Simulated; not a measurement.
Input for (Si,C)3N4 alloy cell C9N16Si3 (beta-Si3N4 type start):

Input:
```yaml
crystal:
  lattice:
    - [-0.000000007, 0.000000002, 5.05718439]
    - [7.038659238, -0.03841355, 0.000000009]
    - [-3.555447529, 5.784345181, -0.000000007]
  atoms:
    - { symbol: C, position: [0.375, 0.231261118, 0.82864467] }
    - { symbol: C, position: [0.875, 0.245610102, 0.845390064] }
    - { symbol: C, position: [0.119533056, 0.760721423, 0.179152987] }
    - { symbol: C, position: [0.630466944, 0.760721423, 0.179152987] }
    - { symbol: C, position: [0.118681058, 0.424044166, 0.232836103] }
    - { symbol: C, position: [0.631318942, 0.424044166, 0.232836103] }
    - { symbol: Si, position: [0.375, 0.620865529, 0.779772631] }
    - { symbol: Si, position: [0.875, 0.551138631, 0.686539981] }
    - { symbol: Si, position: [0.375, 0.164240318, 0.389641997] }
    - { symbol: C, position: [0.875, 0.0722303, 0.465530355] }
    - { symbol: C, position: [0.13539827, 0.828545911, 0.579371325] }
    - { symbol: C, position: [0.61460173, 0.828545911, 0.579371325] }
    - { symbol: N, position: [0.375, 0.338626407, 0.687154826] }
    - { symbol: N, position: [0.875, 0.291907943, 0.66048378] }
    - { symbol: N, position: [0.129321288, 0.672190071, 0.331744267] }
    - { symbol: N, position: [0.620678712, 0.672190071, 0.331744267] }
    - { symbol: N, position: [0.375, 0.979871788, 0.658621485] }
    - { symbol: N, position: [0.875, 0.978537972, 0.63162545] }
    - { symbol: N, position: [0.102519157, -0.000173346, 0.324889826] }
    - { symbol: N, position: [0.647480843, -0.000173346, 0.324889826] }
    - { symbol: N, position: [0.120034524, 0.293505443, 0.975193987] }
    - { symbol: N, position: [0.629965476, 0.293505443, 0.975193987] }
    - { symbol: N, position: [0.375, 0.719975841, 0.062110532] }
    - { symbol: N, position: [0.875, 0.670505635, 0.023260845] }
    - { symbol: N, position: [0.375, 0.35702941, 0.300676654] }
    - { symbol: N, position: [0.875, 0.376691329, 0.323781809] }
    - { symbol: N, position: [0.12256837, 0.72192028, 0.705194041] }
    - { symbol: N, position: [0.62743163, 0.72192028, 0.705194041] }
basis:
  ecutwfc: 420
  ecutrho_ratio: 4
  xc_grid: 2
kpoints:
  mp_grid: { grid: [4, 4, 4] }
  band_path: { path: [VBM, CBM], npoints: 4 }
hamiltonian:
  xc: pbe
  dispersion: none
  pseudopotentials: { kind: paw }
scf:
  n_extra_bands: 13
  occupations: { method: fermi_dirac, width: 0.01 }
output:
  forces: true
  stress: true
  eigenstates:
    kpoints:
      - [0.0, 0.0, 0.0]
      - [0.0, -0.5, 0.0]
      - [0.0, 0.0, -0.5]
      - [0.0, -0.5, -0.5]
    e_range: [-4.0, 6.0]
    localisation: true
relax:
  f_tol: 0.03
  max_steps: 90
  cell: { stress_tol: 0.15 }
```

The numbers are results of PBE (plane waves to 420 eV, PAW), not measurements. Scalar-relativistic, without spin–orbit coupling. Its k-point mesh 4×4×4, Fermi–Dirac width 0.01 eV.

Task: Write the closing report of this run, without the band table and long remarks, to eight decimals at most.

Result: 
```
SCF converged after 4 iterations
Free energy (F): -10300.566527 eV
Harris-Foulkes:  -10300.566527 eV  (|F-HF|=3.84e-10)
Internal energy: -10300.566527 eV  (E = F + TS)
E sigma→0 (E₀):  -10300.566527 eV
Fermi energy:    12.174037 eV
--- Per-component energies (eV) ---
  E_band       = 136.351563
  E_kinetic    = 3084.414878
  E_local      = -4769.328261  (includes V_loc(G=0)·N_el)
  E_nonlocal   = 1035.881292
  E_hartree    = 1533.246294
  E_xc         = -1561.789105
  E_vxc        = -1903.176643  (∫ρ·V_xc dr)
  E_paw        = -4472.554617  (= ΣΔE_a)
  E_vpaw       = -377.934078  (= ΣTr[D̂ρ^β])
  E_aug_tail   = 0.001716  (compensation charges beyond the density's cutoff)
  E_ewald      = -5150.438724
  E_smearing   = 0.000000  (= −TS)
  E_closure    = 0.000000  (closes the sum)
  Σ components = -10300.566527   (vs F -10300.566527, Δ=0.00e0)
--- Forces (eV/Å), atoms counted from 1 ---
  atom   1  C     -0.01540926    -0.00090396    0.00000000
  atom   2  C      0.00384459    -0.01852844     0.00000000
  atom   3  C      0.00578615     0.00885601     0.00832307
  atom   4  C      0.00578615     0.00885601    -0.00832307
  atom   5  C      0.00207127     0.00760103     0.00236778
  atom   6  C      0.00207127     0.00760103    -0.00236778
  atom   7  Si     0.00092793     0.00236369     0.00000000
  atom   8  Si     0.00596780    -0.00253650     0.00000000
  atom   9  Si    -0.00426343    -0.00738878    0.00000000
  atom  10  C     -0.00098684     0.00873438    0.00000000
  atom  11  C     -0.00447392    -0.00031337     0.00449027
  atom  12  C     -0.00447392    -0.00031337    -0.00449027
  atom  13  N     -0.00301030    -0.01308876     0.00000000
  atom  14  N     -0.00593356    -0.00268298    0.00000000
  atom  15  N      0.00289705     0.00478787    -0.00185493
  atom  16  N      0.00289705     0.00478787     0.00185493
  atom  17  N      0.01336815     0.00271578     0.00000000
  atom  18  N      0.00047071     0.00859811    0.00000000
  atom  19  N     -0.00352254     0.00183343    -0.00340953
  atom  20  N     -0.00352254     0.00183343     0.00340953
  atom  21  N     -0.00305410    -0.00013414     0.00404218
  atom  22  N     -0.00305410    -0.00013414    -0.00404218
  atom  23  N     -0.00400330    -0.01103153    0.00000000
  atom  24  N     -0.00599193    -0.00092747    0.00000000
  atom  25  N      0.00862102    -0.00552741     0.00000000
  atom  26  N      0.00370038    -0.00006722     0.00000000
  atom  27  N      0.00164928    -0.00249498    -0.00318825
  atom  28  N      0.00164928    -0.00249498     0.00318825
  max |Σ_I F_I| component: 8.33e-6 eV/Å
--- Stress (GPa, compression-positive) ---
        0.028369      -0.005999      0.000000
       -0.006001      -0.068734       0.000000
       0.000000       0.000000       0.036954
  P = ⅓ Tr σ = -0.0011 GPa (-0.011 kbar)
--- Relaxed structure (6 steps of the walk, 6 accepted, 1 SCFs on fresh bases) ---
  F+E_penalty+E_count = -10300.56652653 eV   max|allowed force component| = 1.853e-2 eV/Å   (the final SCF, on the basis selected at the relaxed cell)
  cell:  # Å, volume = 205.0052 Å³
    - [-6.73346350e-9, 2.07817928e-9, 5.06180481]
    - [7.03451251, -0.03846773, 9.37345035e-9]
    - [-3.55343848, 5.77681963, -7.09869632e-9]
  atoms:
    - { symbol: C, position: [0.375, 0.23159076, 0.82892994] }
    - { symbol: C, position: [0.87500000, 0.24394039, 0.84474483] }
    - { symbol: C, position: [0.11936596, 0.76023035, 0.17895396] }
    - { symbol: C, position: [0.63063404, 0.76023035, 0.17895396] }
    - { symbol: C, position: [0.11842745, 0.42387895, 0.23381884] }
    - { symbol: C, position: [0.63157255, 0.42387895, 0.23381884] }
    - { symbol: Si, position: [0.375, 0.62092478, 0.77792310] }
    - { symbol: Si, position: [0.87500000, 0.55166913, 0.68879984] }
    - { symbol: Si, position: [0.375, 0.16463516, 0.39010893] }
    - { symbol: C, position: [0.87500000, 0.07226459, 0.46436003] }
    - { symbol: C, position: [0.13546302, 0.82862346, 0.57908764] }
    - { symbol: C, position: [0.61453698, 0.82862346, 0.57908764] }
    - { symbol: N, position: [0.37500000, 0.33913752, 0.68716252] }
    - { symbol: N, position: [0.87500000, 0.29205554, 0.66059661] }
    - { symbol: N, position: [0.12937317, 0.67248172, 0.33229039] }
    - { symbol: N, position: [0.62062683, 0.67248172, 0.33229039] }
    - { symbol: N, position: [0.37500000, 0.98002028, 0.65683881] }
    - { symbol: N, position: [0.87500000, 0.97942552, 0.63184916] }
    - { symbol: N, position: [0.10190698, -0.00019386, 0.32381842] }
    - { symbol: N, position: [0.64809302, -0.00019386, 0.32381842] }
    - { symbol: N, position: [0.12030344, 0.29316884, 0.97551255] }
    - { symbol: N, position: [0.62969656, 0.29316884, 0.97551255] }
    - { symbol: N, position: [0.37500000, 0.71869865, 0.06080495] }
    - { symbol: N, position: [0.875, 0.66923718, 0.02312112] }
    - { symbol: N, position: [0.37500000, 0.35706090, 0.30152558] }
    - { symbol: N, position: [0.875, 0.37658226, 0.32447046] }
    - { symbol: N, position: [0.12207583, 0.72318931, 0.70590033] }
    - { symbol: N, position: [0.62792417, 0.72318931, 0.70590033] }
```

Cost: about 6 core-minutes (a rough figure).
